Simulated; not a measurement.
# A computed series for Ta: response to strain

Base system: Ta in the bcc (W type) structure (space group Im-3m, No. 229; a = 3.2541 Å; relaxed with 0.1 eV smearing). Axes: x, y, z lie along the cube axes.

Strains are applied to the cell and any free atomic positions relax; under biaxial strain the out-of-plane vector relaxes too.

Computed with LDA (plane waves to 420 eV, PAW, no spin-orbit coupling).

Candidates:
(a) biaxial strain −2.00 %, plane normal [001], relaxed out of plane
(b) biaxial strain +2.50 %, plane normal [001], relaxed out of plane
(c) biaxial strain +1.50 %, plane normal [001], relaxed out of plane
(d) biaxial strain −0.50 %, plane normal [001], relaxed out of plane
(e) biaxial strain +0.50 %, plane normal [001], relaxed out of plane

Notes on the quantities. in-plane stress: mean in-plane stress (compression positive).

Question: Order them by in-plane stress, lowest first.

Answer: (b) biaxial strain +2.50 %, plane normal [001], relaxed out of plane (-5.7 GPa), (c) biaxial strain +1.50 %, plane normal [001], relaxed out of plane (-3.7 GPa), (e) biaxial strain +0.50 %, plane normal [001], relaxed out of plane (-1.3 GPa), (d) biaxial strain −0.50 %, plane normal [001], relaxed out of plane (+1.4 GPa), (a) biaxial strain −2.00 %, plane normal [001], relaxed out of plane (+5.9 GPa)

Whether these cells are dynamically stable was not tested. The final runs are not spin-polarised.

The program is a quantum-chemistry and plane-wave code.
